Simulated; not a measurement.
An input for (AlN)6/(TiN)6 rock salt (001) superlattice on TiN +1.0% (AlN held in this type, which need not be the stable form):

Input:
```yaml
crystal:
  lattice:
    - [3.032866968, 0.0, 0.0]
    - [0.0, 3.032866968, 0.0]
    - [0.0, 0.0, 24.389768663]
  atoms:
    - { symbol: Al, position: [0.0, 0.0, 0.0] }
    - { symbol: N, position: [0.5, 0.5, 0.0] }
    - { symbol: Al, position: [0.5, 0.5, 0.0801985] }
    - { symbol: N, position: [0.0, 0.0, 0.0801985] }
    - { symbol: Al, position: [0.0, 0.0, 0.1603971] }
    - { symbol: N, position: [0.5, 0.5, 0.1603971] }
    - { symbol: Al, position: [0.5, 0.5, 0.2405956] }
    - { symbol: N, position: [0.0, 0.0, 0.2405956] }
    - { symbol: Al, position: [0.0, 0.0, 0.3207941] }
    - { symbol: N, position: [0.5, 0.5, 0.3207941] }
    - { symbol: Al, position: [0.5, 0.5, 0.4009927] }
    - { symbol: N, position: [0.0, 0.0, 0.4009927] }
    - { symbol: Ti, position: [0.0, 0.0, 0.484326] }
    - { symbol: N, position: [0.5, 0.5, 0.484326] }
    - { symbol: Ti, position: [0.5, 0.5, 0.5707941] }
    - { symbol: N, position: [0.0, 0.0, 0.5707941] }
    - { symbol: Ti, position: [0.0, 0.0, 0.6572623] }
    - { symbol: N, position: [0.5, 0.5, 0.6572623] }
    - { symbol: Ti, position: [0.5, 0.5, 0.7437304] }
    - { symbol: N, position: [0.0, 0.0, 0.7437304] }
    - { symbol: Ti, position: [0.0, 0.0, 0.8301985] }
    - { symbol: N, position: [0.5, 0.5, 0.8301985] }
    - { symbol: Ti, position: [0.5, 0.5, 0.9166667] }
    - { symbol: N, position: [0.0, 0.0, 0.9166667] }
basis:
  ecutwfc: 420
  ecutrho_ratio: 4
  xc_grid: 2
kpoints:
  mp_grid: { grid: [12, 12, 2] }
hamiltonian:
  xc: pbe
  dispersion: none
  pseudopotentials: { kind: paw }
scf:
  n_extra_bands: 25
  occupations: { method: fermi_dirac, width: 0.05 }
output:
  forces: true
  stress: true
relax:
  f_tol: 0.02
  max_steps: 60
  cell: { fix: [a, b, angles], stress_tol: 0.08 }
```

All values below come from PBE (plane waves to 420 eV, PAW). Scalar-relativistic, without spin–orbit coupling; the runs are not spin-polarised. Its k-point mesh 12×12×2, Fermi–Dirac width 0.05 eV.

Q: What does the end of the output print (band table and long remarks left out, numbers rounded to eight decimals)?

A: 
```
SCF converged after 9 iterations
Free energy (F): -22865.055615 eV
Harris-Foulkes:  -22865.055615 eV  (|F-HF|=1.75e-10)
Internal energy: -22865.021237 eV  (E = F + TS)
E sigma→0 (E₀):  -22865.038426 eV
Entropy (-TS):   -0.034377 eV (-1.432 meV/atom)
Fermi energy:    14.226875 eV
--- Per-component energies (eV) ---
  E_band       = -529.391280
  E_kinetic    = 3385.362035
  E_local      = -30789.581783  (includes V_loc(G=0)·N_el)
  E_nonlocal   = 629.964344
  E_hartree    = 14683.134876
  E_xc         = -1568.811168
  E_vxc        = -1856.109315  (∫ρ·V_xc dr)
  E_paw        = -10609.198497  (= ΣΔE_a)
  E_vpaw       = -1265.298217  (= ΣTr[D̂ρ^β])
  E_aug_tail   = 0.001716  (compensation charges beyond the density's cutoff)
  E_ewald      = 1404.107240
  E_smearing   = -0.034377  (= −TS)
  E_closure    = 0.000000  (closes the sum)
  Σ components = -22865.055615   (vs F -22865.055615, Δ=0.00e0)
--- Forces (eV/Å), atoms counted from 1 ---
  atom   1  Al     0.00000000     0.00000000    -0.01354831
  atom   2  N      0.00000000     0.00000000     0.01017373
  atom   3  Al    0.00000000     0.00000000     0.00446543
  atom   4  N      0.00000000     0.00000000    -0.00031320
  atom   5  Al     0.00000000     0.00000000     0.00005065
  atom   6  N     0.00000000     0.00000000    -0.00069293
  atom   7  Al     0.00000000     0.00000000    -0.00005065
  atom   8  N     0.00000000     0.00000000     0.00069293
  atom   9  Al    0.00000000     0.00000000    -0.00446543
  atom  10  N      0.00000000     0.00000000     0.00031320
  atom  11  Al     0.00000000     0.00000000     0.01354831
  atom  12  N      0.00000000     0.00000000    -0.01017373
  atom  13  Ti     0.00000000     0.00000000    -0.00000585
  atom  14  N      0.00000000     0.00000000     0.00567795
  atom  15  Ti     0.00000000     0.00000000    -0.00253773
  atom  16  N      0.00000000     0.00000000    -0.00149372
  atom  17  Ti     0.00000000     0.00000000     0.00193018
  atom  18  N      0.00000000     0.00000000    -0.00150630
  atom  19  Ti     0.00000000     0.00000000    -0.00193018
  atom  20  N      0.00000000     0.00000000     0.00150630
  atom  21  Ti     0.00000000     0.00000000     0.00253773
  atom  22  N      0.00000000     0.00000000     0.00149372
  atom  23  Ti     0.00000000     0.00000000     0.00000585
  atom  24  N      0.00000000     0.00000000    -0.00567795
  max |Σ_I F_I| component: 8.67e-19 eV/Å
--- Stress (GPa, compression-positive) ---
      -12.113139       0.000000       0.000000
        0.000000     -12.113139       0.000000
        0.000000       0.000000       0.071057
  P = ⅓ Tr σ = -8.0517 GPa (-80.517 kbar)
--- Relaxed structure (5 steps of the walk, 5 accepted, 1 SCFs on fresh bases) ---
  F+E_penalty+E_count = -22865.05561463 eV   max|allowed force component| = 1.355e-2 eV/Å   (the final SCF, on the basis selected at the relaxed cell)
  cell:  # Å, volume = 225.6398 Å³
    - [3.03286697, 0.0, 0.0]
    - [0.0, 3.03286697, 0.0]
    - [0.0, 0.0, 24.53064475]
  atoms:
    - { symbol: Al, position: [0.0, 0.0, 0.00022342] }
    - { symbol: N, position: [0.5, 0.5, 0.00075048] }
    - { symbol: Al, position: [0.5, 0.5, 0.08061526] }
    - { symbol: N, position: [0.0, 0.0, 0.08049887] }
    - { symbol: Al, position: [0.0, 0.0, 0.16049711] }
    - { symbol: N, position: [0.5, 0.5, 0.16054435] }
    - { symbol: Al, position: [0.5, 0.5, 0.24049556] }
    - { symbol: N, position: [0.0, 0.0, 0.24044832] }
    - { symbol: Al, position: [0.0, 0.0, 0.32037741] }
    - { symbol: N, position: [0.5, 0.5, 0.32049380] }
    - { symbol: Al, position: [0.5, 0.5, 0.40076925] }
    - { symbol: N, position: [0.0, 0.0, 0.40024219] }
    - { symbol: Ti, position: [0.0, 0.0, 0.48795938] }
    - { symbol: N, position: [0.5, 0.5, 0.48262427] }
    - { symbol: Ti, position: [0.5, 0.5, 0.57156675] }
    - { symbol: N, position: [0.0, 0.0, 0.57155358] }
    - { symbol: Ti, position: [0.0, 0.0, 0.65617105] }
    - { symbol: N, position: [0.5, 0.5, 0.65802812] }
    - { symbol: Ti, position: [0.5, 0.5, 0.74482162] }
    - { symbol: N, position: [0.0, 0.0, 0.74296454] }
    - { symbol: Ti, position: [0.0, 0.0, 0.82942592] }
    - { symbol: N, position: [0.5, 0.5, 0.82943908] }
    - { symbol: Ti, position: [0.5, 0.5, 0.91303329] }
    - { symbol: N, position: [0.0, 0.0, 0.91836840] }
```

Cost: roughly 4 core-minutes.
